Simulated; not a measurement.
Consider the energy of the reaction as written. Reaction: cell B → cell A. Negative: the products are lower in energy.

Cell A: a strongly rippled single sheet of hexagonal BN, of composition B48N48, 96 atoms, rectangular cell of 59.44 × 4.34 Å (257.8 Å²), symmetry Pma2 within 0.02 Å, 4.6 Å thick under 15 Å of vacuum, in-plane vectors held at the given values, so it may be strained; planes from bottom to top: B48N48; a model cell; spin state with PBE: run without spin, k-point mesh 1×5×1.
```yaml
crystal:
  lattice:
    - [59.43726, 0.00000, 0.00000]
    - [0.00000, 4.33706, 0.00000]
    - [0.00000, 0.00000, 20.00000]
  atoms:
    - { symbol: B, position: [0.00000, 0.33314, 0.50000] }
    - { symbol: N, position: [0.02052, 0.16684, 0.51492] }
    - { symbol: B, position: [0.02052, 0.83314, 0.51489] }
    - { symbol: N, position: [0.00000, 0.66684, 0.50000] }
    - { symbol: B, position: [0.04107, 0.33315, 0.52953] }
    - { symbol: N, position: [0.06164, 0.16683, 0.54379] }
    - { symbol: B, position: [0.06165, 0.83316, 0.54368] }
    - { symbol: N, position: [0.04106, 0.66683, 0.52960] }
    - { symbol: B, position: [0.08229, 0.33318, 0.55711] }
    - { symbol: N, position: [0.10299, 0.16681, 0.56975] }
    - { symbol: B, position: [0.10300, 0.83319, 0.56958] }
    - { symbol: N, position: [0.08228, 0.66682, 0.55725] }
    - { symbol: B, position: [0.12379, 0.33321, 0.58088] }
    - { symbol: N, position: [0.14465, 0.16679, 0.59103] }
    - { symbol: B, position: [0.14467, 0.83323, 0.59081] }
    - { symbol: N, position: [0.12378, 0.66680, 0.58108] }
    - { symbol: B, position: [0.16562, 0.33324, 0.59920] }
    - { symbol: N, position: [0.18663, 0.16676, 0.60614] }
    - { symbol: B, position: [0.18664, 0.83325, 0.60588] }
    - { symbol: N, position: [0.16561, 0.66677, 0.59944] }
    - { symbol: B, position: [0.20773, 0.33326, 0.61074] }
    - { symbol: N, position: [0.22885, 0.16674, 0.61396] }
    - { symbol: B, position: [0.22885, 0.83326, 0.61369] }
    - { symbol: N, position: [0.20772, 0.66675, 0.61101] }
    - { symbol: B, position: [0.25000, 0.33326, 0.61467] }
    - { symbol: N, position: [0.27115, 0.16674, 0.61396] }
    - { symbol: B, position: [0.27115, 0.83326, 0.61369] }
    - { symbol: N, position: [0.25000, 0.66674, 0.61495] }
    - { symbol: B, position: [0.29227, 0.33326, 0.61074] }
    - { symbol: N, position: [0.31337, 0.16676, 0.60614] }
    - { symbol: B, position: [0.31336, 0.83325, 0.60588] }
    - { symbol: N, position: [0.29228, 0.66675, 0.61101] }
    - { symbol: B, position: [0.33438, 0.33324, 0.59920] }
    - { symbol: N, position: [0.35535, 0.16679, 0.59103] }
    - { symbol: B, position: [0.35533, 0.83323, 0.59081] }
    - { symbol: N, position: [0.33439, 0.66677, 0.59944] }
    - { symbol: B, position: [0.37621, 0.33321, 0.58088] }
    - { symbol: N, position: [0.39701, 0.16681, 0.56975] }
    - { symbol: B, position: [0.39700, 0.83319, 0.56958] }
    - { symbol: N, position: [0.37622, 0.66680, 0.58108] }
    - { symbol: B, position: [0.41771, 0.33318, 0.55711] }
    - { symbol: N, position: [0.43836, 0.16683, 0.54379] }
    - { symbol: B, position: [0.43835, 0.83316, 0.54368] }
    - { symbol: N, position: [0.41772, 0.66682, 0.55725] }
    - { symbol: B, position: [0.45893, 0.33315, 0.52953] }
    - { symbol: N, position: [0.47948, 0.16684, 0.51492] }
    - { symbol: B, position: [0.47948, 0.83314, 0.51489] }
    - { symbol: N, position: [0.45894, 0.66683, 0.52960] }
    - { symbol: B, position: [0.50000, 0.33314, 0.50000] }
    - { symbol: N, position: [0.52052, 0.16684, 0.48508] }
    - { symbol: B, position: [0.52052, 0.83314, 0.48511] }
    - { symbol: N, position: [0.50000, 0.66684, 0.50000] }
    - { symbol: B, position: [0.54107, 0.33315, 0.47047] }
    - { symbol: N, position: [0.56164, 0.16683, 0.45621] }
    - { symbol: B, position: [0.56165, 0.83316, 0.45632] }
    - { symbol: N, position: [0.54106, 0.66683, 0.47040] }
    - { symbol: B, position: [0.58229, 0.33318, 0.44289] }
    - { symbol: N, position: [0.60299, 0.16681, 0.43025] }
    - { symbol: B, position: [0.60300, 0.83319, 0.43042] }
    - { symbol: N, position: [0.58228, 0.66682, 0.44275] }
    - { symbol: B, position: [0.62379, 0.33321, 0.41912] }
    - { symbol: N, position: [0.64465, 0.16679, 0.40897] }
    - { symbol: B, position: [0.64467, 0.83323, 0.40919] }
    - { symbol: N, position: [0.62378, 0.66680, 0.41892] }
    - { symbol: B, position: [0.66562, 0.33324, 0.40080] }
    - { symbol: N, position: [0.68663, 0.16676, 0.39386] }
    - { symbol: B, position: [0.68664, 0.83325, 0.39412] }
    - { symbol: N, position: [0.66561, 0.66677, 0.40056] }
    - { symbol: B, position: [0.70773, 0.33326, 0.38926] }
    - { symbol: N, position: [0.72885, 0.16674, 0.38604] }
    - { symbol: B, position: [0.72885, 0.83326, 0.38631] }
    - { symbol: N, position: [0.70772, 0.66675, 0.38899] }
    - { symbol: B, position: [0.75000, 0.33326, 0.38533] }
    - { symbol: N, position: [0.77115, 0.16674, 0.38604] }
    - { symbol: B, position: [0.77115, 0.83326, 0.38631] }
    - { symbol: N, position: [0.75000, 0.66674, 0.38505] }
    - { symbol: B, position: [0.79227, 0.33326, 0.38926] }
    - { symbol: N, position: [0.81337, 0.16676, 0.39386] }
    - { symbol: B, position: [0.81336, 0.83325, 0.39412] }
    - { symbol: N, position: [0.79228, 0.66675, 0.38899] }
    - { symbol: B, position: [0.83438, 0.33324, 0.40080] }
    - { symbol: N, position: [0.85535, 0.16679, 0.40897] }
    - { symbol: B, position: [0.85533, 0.83323, 0.40919] }
    - { symbol: N, position: [0.83439, 0.66677, 0.40056] }
    - { symbol: B, position: [0.87621, 0.33321, 0.41912] }
    - { symbol: N, position: [0.89701, 0.16681, 0.43025] }
    - { symbol: B, position: [0.89700, 0.83319, 0.43042] }
    - { symbol: N, position: [0.87622, 0.66680, 0.41892] }
    - { symbol: B, position: [0.91771, 0.33318, 0.44289] }
    - { symbol: N, position: [0.93836, 0.16683, 0.45621] }
    - { symbol: B, position: [0.93835, 0.83316, 0.45632] }
    - { symbol: N, position: [0.91772, 0.66682, 0.44275] }
    - { symbol: B, position: [0.95893, 0.33315, 0.47047] }
    - { symbol: N, position: [0.97948, 0.16684, 0.48508] }
    - { symbol: B, position: [0.97948, 0.83314, 0.48511] }
    - { symbol: N, position: [0.95894, 0.66683, 0.47040] }
```

Cell B: a weakly rippled single sheet of hexagonal BN, of composition B48N48, 96 atoms, rectangular cell of 60.05 × 4.34 Å (260.5 Å²), symmetry Pma2 within 0.02 Å, 1.0 Å thick under 16 Å of vacuum, in-plane vectors held at the given values, so it may be strained; planes from bottom to top: B48N48; a model cell; spin state with PBE: run without spin, k-point mesh 1×5×1.
```
CELL_PARAMETERS angstrom
     60.05494     0.00000     0.00000
      0.00000     4.33706     0.00000
      0.00000     0.00000    17.00000
ATOMIC_POSITIONS crystal
  B  0.00000 0.33333 0.50000
  N  0.02082 0.16667 0.50384
  B  0.02082 0.83333 0.50384
  N  0.00000 0.66667 0.50000
  B  0.04164 0.33333 0.50761
  N  0.06246 0.16667 0.51125
  B  0.06246 0.83333 0.51125
  N  0.04164 0.66667 0.50761
  B  0.08329 0.33333 0.51470
  N  0.10411 0.16667 0.51790
  B  0.10411 0.83333 0.51790
  N  0.08329 0.66667 0.51470
  B  0.12495 0.33333 0.52079
  N  0.14578 0.16667 0.52333
  B  0.14578 0.83333 0.52333
  N  0.12495 0.66667 0.52079
  B  0.16662 0.33333 0.52547
  N  0.18746 0.16667 0.52717
  B  0.18746 0.83333 0.52717
  N  0.16662 0.66667 0.52547
  B  0.20831 0.33333 0.52841
  N  0.22915 0.16667 0.52916
  B  0.22915 0.83333 0.52916
  N  0.20831 0.66667 0.52841
  B  0.25000 0.33333 0.52941
  N  0.27085 0.16667 0.52916
  B  0.27085 0.83333 0.52916
  N  0.25000 0.66667 0.52941
  B  0.29169 0.33333 0.52841
  N  0.31254 0.16667 0.52717
  B  0.31254 0.83333 0.52717
  N  0.29169 0.66667 0.52841
  B  0.33338 0.33333 0.52547
  N  0.35422 0.16667 0.52333
  B  0.35422 0.83333 0.52333
  N  0.33338 0.66667 0.52547
  B  0.37505 0.33333 0.52079
  N  0.39589 0.16667 0.51790
  B  0.39589 0.83333 0.51790
  N  0.37505 0.66667 0.52079
  B  0.41671 0.33333 0.51470
  N  0.43754 0.16667 0.51125
  B  0.43754 0.83333 0.51125
  N  0.41671 0.66667 0.51470
  B  0.45836 0.33333 0.50761
  N  0.47918 0.16667 0.50384
  B  0.47918 0.83333 0.50384
  N  0.45836 0.66667 0.50761
  B  0.50000 0.33333 0.50000
  N  0.52082 0.16667 0.49616
  B  0.52082 0.83333 0.49616
  N  0.50000 0.66667 0.50000
  B  0.54164 0.33333 0.49239
  N  0.56246 0.16667 0.48875
  B  0.56246 0.83333 0.48875
  N  0.54164 0.66667 0.49239
  B  0.58329 0.33333 0.48530
  N  0.60411 0.16667 0.48210
  B  0.60411 0.83333 0.48210
  N  0.58329 0.66667 0.48530
  B  0.62495 0.33333 0.47921
  N  0.64578 0.16667 0.47667
  B  0.64578 0.83333 0.47667
  N  0.62495 0.66667 0.47921
  B  0.66662 0.33333 0.47453
  N  0.68746 0.16667 0.47283
  B  0.68746 0.83333 0.47283
  N  0.66662 0.66667 0.47453
  B  0.70831 0.33333 0.47159
  N  0.72915 0.16667 0.47084
  B  0.72915 0.83333 0.47084
  N  0.70831 0.66667 0.47159
  B  0.75000 0.33333 0.47059
  N  0.77085 0.16667 0.47084
  B  0.77085 0.83333 0.47084
  N  0.75000 0.66667 0.47059
  B  0.79169 0.33333 0.47159
  N  0.81254 0.16667 0.47283
  B  0.81254 0.83333 0.47283
  N  0.79169 0.66667 0.47159
  B  0.83338 0.33333 0.47453
  N  0.85422 0.16667 0.47667
  B  0.85422 0.83333 0.47667
  N  0.83338 0.66667 0.47453
  B  0.87505 0.33333 0.47921
  N  0.89589 0.16667 0.48210
  B  0.89589 0.83333 0.48210
  N  0.87505 0.66667 0.47921
  B  0.91671 0.33333 0.48530
  N  0.93754 0.16667 0.48875
  B  0.93754 0.83333 0.48875
  N  0.91671 0.66667 0.48530
  B  0.95836 0.33333 0.49239
  N  0.97918 0.16667 0.49616
  B  0.97918 0.83333 0.49616
  N  0.95836 0.66667 0.49239
```

Plane-wave PAW calculations with the program, its default PAW set, cutoff 420 eV, 500 eV for r2SCAN. The structures were relaxed with PBE only to the loose force threshold below, within the held lattices; other levels are single points on them. Cell B still has the ideal sine ripple it started from, since soft ripples give small forces, so its height isn't relaxed. The small energies here hold for these two shapes, not for fully relaxed ripples. HSE06 runs on coarser k-point meshes, mended by the PBE difference between the two meshes. Neutral cells; Fermi-Dirac smearing of at most 0.05 eV in the solids, energies taken to zero width. The lattices are those relaxed with PBE or held as stated, so at other levels the solids can be strained, which adds to the spread. Larger cells are relaxed from a start prepared with the learned potential CHGNet, on a coarser mesh till forces fall under 0.03 eV/Å, which some starts already meet. A dispersion term (D3(BJ), or D4 for r2SCAN) was computed beside these levels and is taken off wherever the name lacks it. Static lattices, no vibrational contributions. No structure search was made; lower ones may exist. Values are for these cell sizes. Cell A has symmetry Pma2 within 0.02 Å and got no random move, so less symmetric positions, which may lie lower, weren't tried. Cell B has symmetry Pma2 within 0.02 Å and got no random move, so less symmetric positions, which may lie lower, weren't tried.

Question: What value does PBE give?

Answer: 0.00 eV, for cell B → cell A.

Question: What do the other levels give, and how wide is the spread?

Answer: 
| Method | value (eV) | less PBE |
|---|---|---|
| r2SCAN | 0.10 | 0.10 |
| HSE06 | 0.14 | 0.14 |

The levels shown span 0.14 eV, from PBE (0.00) to HSE06 (0.14).
